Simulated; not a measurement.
Where the default PAW files enter, the runs use the earlier of the program's two default sets.

Given:

```yaml
crystal:
  lattice:
    - [3.18693, 0.00000, 0.00000]
    - [0.00000, 3.18693, 0.00000]
    - [1.59347, 1.59347, 2.25350]
  atoms:
    - { symbol: Ga, position: [0.00000, 0.00000, 0.00000] }
    - { symbol: N, position: [0.25000, 0.75000, 0.50000] }
```

Space group of this cell: F-43m, zinc blende. The cell is taken as given; by r2SCAN its mean pressure is -1.1 GPa.

The current runs along the normal of the first two printed vectors, the (001) plane. All runs by the program, plane waves and PAW, without spin-orbit coupling; the base is r2SCAN.

| run | mean pressure (GPa) | gap (eV) | mid-gap κ (1/Å) |
|---|---|---|---|
| base | -1.1 | 2.13 | 0.154 |
| all lengths scaled by 0.98 | 12.1 | ? | ? |
| all lengths scaled by 1.02 | -11.1 | 1.73 | 0.128 |
| lda in place of r2scan | -6.5 | 1.74 | 0.135 |
| lengths across the current scaled by 0.98, ions clamped | 7.2 | 2.37 | 0.175 |
| lengths across the current scaled by 1.02, ions clamped | -8.1 | ? | ? |
| lengths along the current scaled by 0.97, ions clamped | 5.0 | 2.24 | 0.163 |
| lengths along the current scaled by 1.03, ions clamped | -6.5 | ? | ? |
| pbesol in place of r2scan | -1.1 | 1.67 | 0.129 |

### Question
What belongs in the gaps?

### Answer

- all lengths scaled by 0.98, gap (eV): 2.54
- all lengths scaled by 0.98, mid-gap κ (1/Å): 0.181
- lengths across the current scaled by 1.02, ions clamped, gap (eV): 1.80
- lengths across the current scaled by 1.02, ions clamped, mid-gap κ (1/Å): 0.133
- lengths along the current scaled by 1.03, ions clamped, gap (eV): 1.88
- lengths along the current scaled by 1.03, ions clamped, mid-gap κ (1/Å): 0.145
